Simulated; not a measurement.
## Point defect Ru vacancy + Zr on the Ru site in hcp Ru

Computed with PBE, PAW (plane waves to 420 eV). Cell and caveats: 48-site cell; 4×4×4 shifted k-points; start: the Ru site; Ru 2.72 Å away; not converged in cell size; the relaxation kept the symmetry of the starting site; relaxed from one start, so a lower configuration may exist; flagged in the runs: a host that isn't quite at rest in this cell.

Neighbours after relaxation, in Å: of the emptied site: Zr 2.51, Ru 2.61, Ru 2.61, Ru 2.63, Ru 2.63, Ru 2.70, Ru 2.70, Ru 2.71 (the shell may go on); of the Zr atom: Ru 2.67, Ru 2.67, Ru 2.70, Ru 2.74, Ru 2.74, Ru 2.74, Ru 2.81, Ru 2.81 (the shell may go on).

Formation energies E_f are those of the neutral cell. Chemical conditions: host crystal and elements as references (Δμ(Ru) = 0.00 eV, Δμ(Zr) = 0.00 eV; Zr taken from its element, since no compound that bounds it was computed at this level; only phases computed here count, gases as isolated molecules at 0 K). Reference phases: Ru: hcp Ru, Zr: hcp Zr.

The name describes the start; the neighbours show where the atoms ended.

```tsv
charge	moment (μB)	largest move off a lattice site (Å)	E_f, host crystal and elements as references (eV)
0	not spin-polarised	0.21	2.07
```

Flagged in the runs: a host that isn't quite at rest in this cell.

All states together cost very roughly 50 core-minutes.
